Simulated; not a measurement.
Start of a relaxation of rhombohedral Sb (0 0 1) on silicon (1 1 1) (film strained to the substrate, started from cuts of the bulks and a machine-learned relaxation), prepared with a machine-learned potential:

```xyz
58
Lattice="7.7357 0.0000 0.0397 3.8679 6.6994 -0.0616 -2.7589 0.2222 27.2506" Properties=species:S:1:pos:R:3 pbc="T T T"
Si     8.3203     6.2050     1.9644
Si     4.4436     6.2772     1.9461
Si     6.3288     2.8863     1.9919
Si     2.4989     2.8839     1.9718
Si     8.2797     1.8110     1.2346
Si     4.4115     1.7145     1.2215
Si    10.2918     5.1054     1.2238
Si     6.3646     5.1144     1.1984
Si     4.4078     4.0526     5.1121
Si     8.2758     4.0449     5.1311
Si     2.4802     0.7002     5.1433
Si     6.3437     0.7004     5.1649
Si     8.2872     6.2661     4.3228
Si     4.4166     6.2813     4.3046
Si     6.3404     2.9213     4.3505
Si     2.4815     2.9209     4.3298
Si     0.5227     1.8609     8.2632
Si     4.3891     1.8621     8.2844
Si     2.4559     5.2124     8.2339
Si     6.3248     5.2107     8.2538
Si     4.3941     4.0855     7.4719
Si     8.2629     4.0838     7.4919
Si     2.4618     0.7348     7.5029
Si     6.3283     0.7359     7.5241
Si     8.2373     6.3753    11.3960
Si     4.3784     6.3749    11.3752
Si     6.3022     3.0149    11.4212
Si     2.4317     3.0301    11.4030
Si     0.5073     1.8965    10.6224
Si     4.3707     1.8967    10.6440
Si     2.4430     5.2513    10.5946
Si     6.3110     5.2436    10.6136
Si     4.3542     4.1818    14.5274
Si     8.1628     4.1908    14.5416
Si     2.4394     0.8823    14.5658
Si     6.3070     0.7858    14.5925
Si     8.2200     6.4123    13.7540
Si     4.3900     6.4099    13.7338
Si     6.2753     3.0190    13.7797
Si     2.3985     3.0912    13.7613
Sb     5.1632     2.7754    25.9949
Sb     1.3404     1.0902    26.0076
Sb     0.7933     5.2066    26.0088
Sb     3.7048     5.2947    25.0543
Sb    -0.1303     2.9870    24.2153
Sb     3.7960     0.7390    24.2602
Sb     4.2550     4.2237    17.9220
Sb     0.2960     2.0800    18.7778
Sb     4.2223    -0.1679    18.8226
Sb     2.7516     1.7289    17.0303
Sb    -1.0712     0.0436    17.0430
Sb     7.1666     4.3118    16.9675
Sb     2.8815     2.5156    22.0690
Sb    -1.1278     0.1283    22.7199
Sb     6.4684     4.6460    22.0863
Sb     5.2198     2.6907    20.3180
Sb     1.2105     0.3034    20.9689
Sb     1.4915     4.8724    20.8900
```

Method: PBE (plane waves to 420 eV, PAW). No spin–orbit coupling; the runs are not spin-polarised. Its k-point mesh 4×4×1, Fermi–Dirac width 0.05 eV.

Held fixed: cell quantities a, b, gamma; free forces relaxed under 0.04 eV/Å.

What does it relax into, and how much energy is released?

The energy falls by 2.680 eV, and the end has space group P-1.

```xyz
58
Lattice="7.7357 0.0002 0.0519 3.8679 6.6993 -0.0636 -2.7173 0.1922 27.5081" Properties=species:S:1:pos:R:3 pbc="T T T"
Si     8.3195     6.2237     2.0451
Si     4.4521     6.2526     1.9707
Si     6.3561     2.8636     2.0546
Si     2.4905     2.9001     2.0083
Si     8.3000     1.7860     1.2479
Si     4.4141     1.7377     1.2738
Si    10.2689     5.1187     1.2316
Si     6.3934     5.0929     1.2836
Si     4.4138     4.0575     5.1698
Si     8.2835     4.0221     5.2100
Si     2.5041     0.6918     5.2103
Si     6.3607     0.6905     5.2451
Si     8.3123     6.2434     4.4085
Si     4.4377     6.2865     4.3500
Si     6.3416     2.9070     4.4255
Si     2.4928     2.9140     4.3847
Si     0.5341     1.8511     8.3386
Si     4.3998     1.8567     8.3648
Si     2.4682     5.2079     8.3067
Si     6.3379     5.1976     8.3400
Si     4.4050     4.0813     7.5431
Si     8.2747     4.0711     7.5765
Si     2.4752     0.7229     7.5819
Si     6.3409     0.7286     7.6081
Si     8.2501     6.3649    11.4985
Si     4.4013     6.3720    11.4576
Si     6.3052     2.9925    11.5331
Si     2.4306     3.0355    11.4746
Si     0.5143     1.8892    10.7016
Si     4.3710     1.8879    10.7364
Si     2.4594     5.2568    10.6731
Si     6.3291     5.2215    10.7134
Si     4.3495     4.1861    14.5996
Si     8.2097     4.1605    14.7034
Si     2.4609     0.8420    14.6729
Si     6.3107     0.7938    14.7507
Si     8.2524     6.3788    13.8748
Si     4.3868     6.4153    13.8285
Si     6.2908     3.0264    13.9124
Si     2.4234     3.0553    13.8380
Sb     5.2755     2.5387    26.1704
Sb     1.6906     0.9147    26.3139
Sb     0.7901     4.8382    26.2272
Sb     3.7895     5.2028    26.1864
Sb     0.0856     2.4843    24.4871
Sb     4.0792     0.3032    24.5025
Sb     4.2361     4.2684    17.2049
Sb     0.0785     2.4687    18.9524
Sb     4.0722     0.2876    18.9677
Sb     2.4671     1.8572    17.1410
Sb    -1.1178     0.2332    17.2844
Sb     7.2355     4.6330    17.1640
Sb     2.5919     2.4987    22.5062
Sb    -1.1901     0.3296    22.5166
Sb     6.6532     4.8376    22.4989
Sb     5.3478     2.4423    20.9382
Sb     1.5658     0.2732    20.9487
Sb     1.3724     4.6336    20.8924
```
